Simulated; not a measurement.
A computed series for LiNbO3: pressure series

Consider LiNbO₃ (space group R-3c, No. 167; a = 5.185 Å, c = 13.689 Å (hexagonal axes)).

This is the centrosymmetric paraelectric phase, not the ferroelectric R3c phase that is stable at room temperature. Cell and atoms are relaxed at each pressure within the R-3c symmetry, so the polar distortion can't set in.

The values are results of r2SCAN/PAW, no spin-orbit coupling, not measurements.

| P (GPa) | V (Å³/atom) |
|---|---|
| -2.00 | 10.762 |
| -1.00 | 10.691 |
| 0.31 | 10.605 |
| 0.71 | 10.576 |
| 1.51 | 10.526 |
| 3.00 | 10.432 |
| 5.00 | 10.316 |
| 7.51 | 10.180 |
| 10.01 | 10.054 |

Problem. Fit a third-order Birch–Murnaghan equation of state.

Solution. Least squares on P(V) = (3B₀/2)[(V₀/V)^(7/3) − (V₀/V)^(5/3)]·[1 + (3/4)(B₀′ − 4)((V₀/V)^(2/3) − 1)] gives V₀ = 10.62 Å³/atom, B₀ = 159 GPa and B₀′ = 4.7.

Load acts through the strain it causes; cell and atoms are relaxed under it. Stability against distortions was not tested. Competing high-pressure phases were not computed.
